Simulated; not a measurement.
Response to strain in ScCuO2

Base system: ScCuO2 (space group P6_3/mmc, No. 194; a = 3.2029 Å, c = 11.2843 Å). Axes: x lies along a and z along c of the hexagonal cell.

Strains are applied to the cell and any free atomic positions relax.

All numbers come from plane-wave PAW DFT at the PBEsol level (unnamed code 420 eV), no spin-orbit coupling.

Notes on the quantities. energy relative to the base: free energy F.

```csv
uniaxial strain ε_zz (%),energy relative to the base (meV/atom)
0,0.0
0.75,0.9
1.5,?
2.25,7.5
3,13.2
```

Q: Fit ΔE = Aε² + Bε³ (ε in %) to the rows shown and predict the withheld row.

A: Least squares on the printed values gives A = 1.54 and B = -0.024 meV/atom (largest residual 0.0 meV/atom); this predicts 3.4 meV/atom, and the run gives 3.4 meV/atom, in agreement.

Stability against distortions was not tested. No Hubbard U is applied. The final runs are not spin-polarised.
